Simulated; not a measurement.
The parent structure is NiBr2 (space group R-3m, No. 166; a = 3.642 Å, c = 18.340 Å (hexagonal axes); ferromagnetic; layered, stacked along the Cartesian z axis). Axes: x lies along a and z along c of the hexagonal cell.

Computed with an electronic-structure code, r2SCAN+rVV10, PAW, cutoff 500 eV, scalar-relativistic without spin-orbit coupling.

Base values:

Magnetic state: ferromagnetic
Largest site moment: 1.54 μB
Band gap: 1.66 eV
Gap character: indirect, T → Γ–S₀ (67 % along)

Modification: biaxial strain +2.26 %, plane normal [001], relaxed out of plane (Cartesian); in-plane vectors clamped, the third vector and the atoms free.

### Question
Predict the new largest site moment.

### Answer
The largest site moment hardly moves (1.54 μB against 1.55 μB).

### Question
How does this affect the energy relative to the base?

### Answer
The energy grows by 8.0 meV/atom.

### Question
How does this affect the band gap?

### Answer
The band gap rises by 0.11 eV, from 1.66 eV to 1.77 eV.

### Question
What happens to the gap character?

### Answer
The gap character goes from indirect, T → Γ–S₀ (67 % along) to indirect, T → a point of the k-mesh away from the labelled high-symmetry lines.

Whether these cells are dynamically stable was not tested. No Hubbard U is applied and both cells hold one Ni atom, so ferromagnetic order was the only one they could take; antiferromagnetic order, which many such compounds have, was not tried, so gaps and moments can be off. A gap here joins edges of opposite spin (a spin-flip gap).
